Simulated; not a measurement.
Step 1 of the relaxation of B on the C site in diamond, charge −1: positions (Å) and forces (eV/Å). These are PBE, PAW (plane waves to 420 eV) values and carry that method's errors. Γ-point k-points, no spin polarisation. The relaxation began from host sites, with small random moves.

```
216
Lattice="10.7146 0.0000 0.0000 0.0000 10.7146 0.0000 0.0000 0.0000 10.7146" Properties=species:S:1:pos:R:3:forces:R:3 pbc="T T T"
B      0.0549    -0.0008     0.0243   -4.0251   -0.2746   -1.5126
C      0.0137     1.7303     1.8040   -0.3850    2.1816   -0.9250
C      0.8542     0.8795     0.8490    3.7207    2.1344    2.9956
C      0.8789     2.7185     2.6360    0.0784   -2.3868    2.0946
C      1.8247     0.0050     1.7404   -1.7046    0.2079    0.7965
C      1.7653     1.7396    -0.0323   -0.3397    2.6651    2.7614
C      2.6338     0.9305     2.6918    2.3919   -2.1931   -1.1281
C      2.6750     2.6599     0.9498   -0.0513    0.2889   -2.6852
C     -0.0440     0.0124     3.5327    2.4483   -1.4859    1.3995
C     -0.0015     1.7777     5.3535    0.0920    0.2961    0.2327
C      0.8878     0.8857     4.4661   -0.4065    0.2988   -0.8145
C      0.8935     2.6742     6.2580   -0.0615    0.0572   -0.2096
C      1.7792    -0.0025     5.3517    0.2890   -0.1829   -0.0179
C      1.7856     1.7789     3.5657   -0.8935    1.1533    0.2660
C      2.6838     0.8937     6.2429   -0.0795    0.1196   -0.0013
C      2.6823     2.6748     4.4572   -0.1557    0.1329    0.1133
C      0.0567    -0.0040     7.1239   -1.9775    0.2925    1.3838
C     -0.0476     1.7866     8.8923    1.6257   -1.1836    2.2078
C      0.9481     0.8875     8.0131   -2.4070   -0.0107    1.3865
C      0.8871     2.7050     9.8753   -0.5239   -1.3088   -2.1645
C      1.7598    -0.0310     8.9732    1.3017    1.2805   -1.5438
C      1.7849     1.7834     7.1517    1.0120    0.0906   -0.4925
C      2.6512     0.9359     9.8533    1.7791   -2.9367   -1.8284
C      2.6853     2.6732     8.0387   -0.1592    0.2560   -0.0621
C     -0.0179     3.5700     0.0573    0.2469    0.0138   -1.3953
C     -0.0087     5.3590     1.7844    0.3723   -0.3674    0.2780
C      0.8854     4.4596     0.8917    0.2719    0.5615    0.3586
C      0.8870     6.2513     2.6719    0.1817   -0.0878    0.3848
C      1.7793     3.5659     1.7885    0.1296    0.4774   -0.2736
C      1.7889     5.3620    -0.0070   -0.1677   -0.4291    0.1005
C      2.6742     4.4568     2.6770    0.1115    0.4663    0.1230
C      2.6739     6.2528     0.8857    0.2550   -0.0171    0.3640
C      0.0005     3.5638     3.5670   -0.1526    0.4237   -0.0638
C     -0.0026     5.3535     5.3650    0.0478    0.0127   -0.2056
C      0.8879     4.4570     4.4648    0.2416    0.2180    0.0143
C      0.8849     6.2519     6.2464    0.2288   -0.0341    0.2607
C      1.7934     3.5724     5.3526   -0.4381   -0.2714    0.2190
C      1.7910     5.3599     3.5784   -0.4933   -0.2964   -0.4076
C      2.6700     4.4669     6.2508    0.5255   -0.0760   -0.0236
C      2.6697     6.2502     4.4654    0.4281   -0.0725   -0.1851
C     -0.0013     3.5666     7.1505   -0.1290   -0.1984    0.1768
C     -0.0082     5.3603     8.9269    0.4483   -0.1876    0.2323
C      0.8919     4.4621     8.0446    0.0065    0.0391   -0.3630
C      0.9017     6.2501     9.8201   -0.3990   -0.4184   -0.1636
C      1.7914     3.5697     8.9221   -0.4694    0.2521    1.0556
C      1.7895     5.3646     7.1394   -0.3959   -0.1732    0.2596
C      2.6788     4.4670     9.8304    0.1321   -0.2445   -0.4894
C      2.6807     6.2539     8.0440    0.0865   -0.1382   -0.2036
C      0.0128     7.0908     0.0265   -1.2893    1.2567   -1.7406
C      0.0328     8.9392     1.7366   -1.5923   -0.9753    1.3410
C      0.8622     8.0056     0.8513    1.2031    0.3230    1.8966
C      0.9104     9.8342     2.6226   -0.0710   -0.5225    1.2512
C      1.7817     7.1441     1.7937   -0.1530   -0.1496   -0.6076
C      1.7797     8.8718     0.0176   -0.6198    2.0664   -0.7582
C      2.6825     8.0438     2.6762   -0.1397   -0.4908    0.0522
C      2.6626     9.7683     0.8709    1.4558    1.4317    0.8444
C      0.0014     7.1342     3.5720   -0.5332    0.5989   -0.4959
C     -0.0082     8.9274     5.3539    0.3974    0.1192    0.1041
C      0.8923     8.0306     4.4572   -0.1821    0.3447   -0.1240
C      0.8969     9.8223     6.2582    0.0699   -0.6659   -0.8861
C      1.7822     7.1382     5.3507   -0.1041    0.2214    0.2105
C      1.7898     8.9279     3.5635   -0.2797    0.3102   -0.2015
C      2.6734     8.0289     6.2483    0.3412   -0.0240    0.0030
C      2.6762     9.8143     4.4601    0.0822    0.1668    0.1922
C     -0.0051     7.1435     7.1505    0.5011    0.6030   -0.2397
C      0.0278     8.9558     8.9747   -0.6203   -1.1468   -0.9457
C      0.9361     8.0774     8.0317   -1.9185   -1.6126    0.8067
C      0.8948     9.8477     9.8758    1.4251   -2.9879   -2.1196
C      1.7925     7.1403     8.9342   -0.1530    0.7938    0.0194
C      1.7932     8.9238     7.1435   -0.2739    0.1918   -0.8178
C      2.6391     8.0647     9.8565    2.2927   -1.9636   -1.7308
C      2.6293     9.8146     8.0026    2.3513    0.5086    1.9400
C      3.6188    -0.0364    -0.0064   -2.4220    1.5201    0.3744
C      3.5736     1.7771     1.7866   -0.3168    0.2881    0.6700
C      4.4683     0.9008     0.8911    0.0308   -1.0204    0.3740
C      4.4629     2.6701     2.6809    0.2461    0.2924   -0.1709
C      5.3620    -0.0012     1.7934   -0.1983    0.3009   -0.0908
C      5.3629     1.7831     0.0065   -0.3653    0.3490   -0.3412
C      6.2437     0.8991     2.6791    0.5181   -0.1084    0.2081
C      6.2500     2.6872     0.8902    0.1598   -0.1781    0.0077
C      3.5711    -0.0040     3.5796   -0.2719    0.4564   -0.2048
C      3.5683     1.7940     5.3556    0.2423   -0.4576   -0.1854
C      4.4718     0.8877     4.4640   -0.2601    0.3327    0.1339
C      4.4601     2.6756     6.2429    0.1863    0.1040    0.3481
C      5.3629     0.0067     5.3595   -0.3515   -0.4435   -0.0901
C      5.3660     1.7875     3.5701   -0.3706   -0.0421    0.1705
C      6.2539     0.8858     6.2461    0.0038    0.2673    0.1481
C      6.2553     2.6845     4.4691   -0.1973   -0.1414   -0.1922
C      3.5698    -0.0082     7.1398   -0.3682    0.2666    0.0752
C      3.5702     1.7936     8.9332   -0.2092   -0.3565    0.0984
C      4.4711     0.8922     8.0420   -0.5084   -0.2383   -0.1162
C      4.4585     2.6762     9.8154    0.2555    0.0967    0.4651
C      5.3643    -0.0012     8.9233   -0.3323    0.2017    0.2047
C      5.3595     1.7771     7.1440    0.0464    0.3451   -0.1424
C      6.2432     0.8915     9.8273    0.2632   -0.0167   -0.5226
C      6.2557     2.6851     8.0391    0.0469   -0.3945   -0.0032
C      3.5667     3.5640     0.0010   -0.0320    0.0323    0.6369
C      3.5688     5.3604     1.7778    0.0192   -0.1391    0.2431
C      4.4652     4.4631     0.9018   -0.1553   -0.0211   -0.6594
C      4.4713     6.2550     2.6754   -0.3215   -0.2066   -0.0267
C      5.3537     3.5781     1.7807    0.0596   -0.3653    0.3188
C      5.3600     5.3501    -0.0046   -0.3079    0.3878    0.4264
C      6.2444     4.4683     2.6730    0.2731   -0.1405    0.2096
C      6.2434     6.2500     0.8987    0.1243   -0.1353   -0.4641
C      3.5677     3.5698     3.5636    0.2647   -0.1355    0.1950
C      3.5649     5.3584     5.3513    0.3407    0.0049    0.2666
C      4.4727     4.4610     4.4650   -0.5702    0.1992   -0.3448
C      4.4713     6.2558     6.2484   -0.3441   -0.3460    0.1644
C      5.3496     3.5758     5.3553    0.4127   -0.1961    0.2161
C      5.3620     5.3556     3.5641   -0.2268    0.1355    0.2714
C      6.2522     4.4732     6.2503   -0.0831   -0.4677    0.0177
C      6.2452     6.2473     4.4713    0.3787   -0.0129   -0.4105
C      3.5773     3.5659     7.1470   -0.2067    0.2886   -0.1699
C      3.5694     5.3564     8.9202    0.2680    0.0424    0.6233
C      4.4722     4.4670     8.0398   -0.1588   -0.2452   -0.2147
C      4.4612     6.2538     9.8294    0.1517   -0.1143   -0.6805
C      5.3606     3.5634     8.9309   -0.1008    0.4433    0.0592
C      5.3657     5.3543     7.1421   -0.2839    0.3047   -0.0318
C      6.2497     4.4732     9.8235    0.0443   -0.5465   -0.2060
C      6.2494     6.2553     8.0286    0.1546   -0.1684    0.2225
C      3.5772     7.1457    -0.0065   -0.4462    0.1470    0.3630
C      3.5635     8.9269     1.7823    0.5207   -0.2209    0.0820
C      4.4707     8.0337     0.8869   -0.2142    0.1372    0.2224
C      4.4695     9.8281     2.6827   -0.4548   -0.1863   -0.3303
C      5.3616     7.1473     1.7791   -0.2115   -0.1346    0.2406
C      5.3607     8.9362     0.0039   -0.2507   -0.4320   -0.2535
C      6.2450     8.0312     2.6842    0.3388    0.2042   -0.1678
C      6.2435     9.8247     0.8876   -0.1718   -0.4270    0.6345
C      3.5761     7.1359     3.5688   -0.2114    0.3836    0.0964
C      3.5761     8.9215     5.3598   -0.3624    0.1523   -0.0563
C      4.4583     8.0424     4.4659    0.3947   -0.4816   -0.0373
C      4.4619     9.8152     6.2558    0.2095    0.2262   -0.2952
C      5.3639     7.1418     5.3633   -0.2916    0.1794   -0.1955
C      5.3614     8.9217     3.5680   -0.3594    0.2681    0.2913
C      6.2499     8.0337     6.2589    0.2101    0.2415   -0.3955
C      6.2415     9.8201     4.4631    0.5537    0.0465    0.0259
C      3.5721     7.1388     7.1510    0.0341    0.2257   -0.3124
C      3.5792     8.9275     8.9243   -1.2151    0.4120    0.1267
C      4.4619     8.0442     8.0334    0.1809   -0.3745    0.2684
C      4.4608     9.8292     9.8183    0.7081   -0.5321   -0.6404
C      5.3641     7.1451     8.9234   -0.2679    0.0238    0.3410
C      5.3634     8.9294     7.1364   -0.2659    0.0951    0.4273
C      6.2549     8.0368     9.8294   -0.1259    0.1459   -0.3966
C      6.2523     9.8303     8.0379    0.2830   -0.2670   -0.1469
C      7.0844    -0.0124     0.0001    2.7058    0.0710    0.6109
C      7.1463     1.7917     1.7918   -0.3276   -0.2843    0.4914
C      8.0220     0.8728     0.9477    0.5245    0.4944   -1.8465
C      8.0365     2.6801     2.6875   -0.1626    0.1334    0.0296
C      8.9867    -0.0104     1.7738   -1.9993   -0.8154    0.5250
C      8.9271     1.8030     0.0575   -0.3709   -1.3211   -1.5491
C      9.8331     0.8373     2.6591   -0.5157    2.7621    0.7634
C      9.7933     2.6821     0.9456    1.1493   -0.9026   -0.8200
C      7.1472     0.0058     3.5771    0.2604   -0.3933   -0.4632
C      7.1470     1.7832     5.3496   -0.1383    0.0598    0.4578
C      8.0335     0.8860     4.4697    0.1102    0.4597   -0.2491
C      8.0353     2.6710     6.2455    0.2327    0.3563    0.3271
C      8.9331     0.0057     5.3518   -0.2106   -0.2350    0.3703
C      8.9243     1.7857     3.5793    0.2460   -0.3884   -0.4698
C      9.8269     0.8855     6.2505    0.5203    0.1990   -0.1178
C      9.8201     2.6840     4.4715    0.2664   -0.5220   -0.4701
C      7.1491    -0.0036     7.1374   -0.0463    0.1871   -0.2830
C      7.1497     1.7812     8.9248    0.6266   -0.0932    0.4070
C      8.0731     0.8669     7.9966   -1.9735    0.2725    1.6708
C      8.0655     2.6780     9.8740   -1.3012    0.1967   -1.4760
C      8.8869    -0.0335     8.9556    1.5005    1.1567   -0.8022
C      8.9373     1.7871     7.1460    0.0657   -0.7534   -0.2598
C      9.7743     0.8624     9.8012    0.8004    1.6300    0.8357
C      9.8140     2.6316     8.0724   -0.2868    2.5851   -2.0595
C      7.1466     3.5766    -0.0066   -0.2116   -0.0370    0.4507
C      7.1356     5.3575     1.7808    0.2611   -0.0372    0.2402
C      8.0275     4.4618     0.8940    0.1036    0.2902   -0.1122
C      8.0422     6.2437     2.6789   -0.2292   -0.0024    0.0281
C      8.9221     3.5775     1.7852   -0.1754   -0.0498    0.9768
C      8.9215     5.3564    -0.0051    0.0590   -0.0470    0.2068
C      9.8260     4.4582     2.6836   -0.4035    0.4707   -0.0370
C      9.8223     6.2415     0.8909   -0.1823   -0.4029    0.3929
C      7.1416     3.5770     3.5786    0.0639   -0.0767   -0.1954
C      7.1419     5.3494     5.3532   -0.0069    0.3889    0.3563
C      8.0346     4.4650     4.4733    0.2345    0.1151   -0.3987
C      8.0280     6.2522     6.2539    0.2641   -0.0538   -0.3570
C      8.9374     3.5744     5.3567   -0.3441   -0.0570    0.2697
C      8.9343     5.3641     3.5693   -0.0760   -0.3895    0.2946
C      9.8237     4.4654     6.2590   -0.0973   -0.1562   -0.0532
C      9.8287     6.2544     4.4684   -0.3277   -0.1854   -0.1156
C      7.1445     3.5788     7.1482    0.0000   -0.2834   -0.3194
C      7.1383     5.3504     8.9258    0.0634    0.4587    0.0874
C      8.0310     4.4666     8.0432    0.2593   -0.1387   -0.2792
C      8.0358     6.2415     9.8197   -0.3932    0.1898    0.0912
C      8.9247     3.5794     8.9305    0.3089   -0.7754    0.7866
C      8.9318     5.3658     7.1427   -0.2790   -0.3151    0.0427
C      9.8161     4.4707     9.8249    0.1275   -0.2932    0.1895
C      9.8191     6.2508     8.0274    0.0526    0.0805    0.4252
C      7.1376     7.1444     0.0070   -0.0732   -0.7586   -0.1263
C      7.1419     8.9222     1.7917    0.6409    0.0257   -0.0928
C      8.0226     7.9807     0.9120   -0.0315    2.1489   -1.2513
C      8.0959     9.8206     2.6755   -2.1199    0.1615    0.1674
C      8.9250     7.1352     1.7839   -0.0590   -0.0590   -0.1858
C      8.8993     8.9290    -0.0522    2.1189   -1.8467    3.6131
C      9.7766     8.0542     2.6436    2.6005   -0.7087    1.1817
C      9.8714     9.8295     0.9257   -2.1071   -1.2652   -1.8678
C      7.1472     7.1361     3.5677   -0.1958    0.2424    0.3335
C      7.1457     8.9349     5.3634   -0.2397   -0.2080   -0.2864
C      8.0326     8.0435     4.4681    0.0720   -0.2640   -0.2733
C      8.0328     9.8277     6.2443    0.3309   -0.2403    0.2354
C      8.9207     7.1448     5.3540    0.1818   -0.0082    0.1861
C      8.9378     8.9302     3.5720   -0.3169    0.0040   -0.0281
C      9.8135     8.0325     6.2512    0.1447    0.2896    0.0892
C      9.8191     9.8299     4.4672    0.1865   -0.4513   -0.5230
C      7.1450     7.1496     7.1372   -0.1330   -0.2914    0.3403
C      7.1460     8.9309     8.9206   -0.1240   -0.4957    0.5646
C      8.0292     8.0311     8.0394    0.1896    0.2605   -0.3757
C      8.0610     9.7735     9.8471   -2.8570    2.0407   -1.4960
C      8.9230     7.1370     8.9320   -0.1722   -0.4402   -0.7497
C      8.9319     8.9370     7.1456    0.1807   -0.2209    0.4758
C      9.7908     7.9895     9.7999    1.6519    1.5643    1.1273
C      9.8278     9.8251     8.0956    0.4434   -0.2235   -1.7240
```

The cell's energy here lies 4.17 eV above the relaxed end, reached after 5 steps.
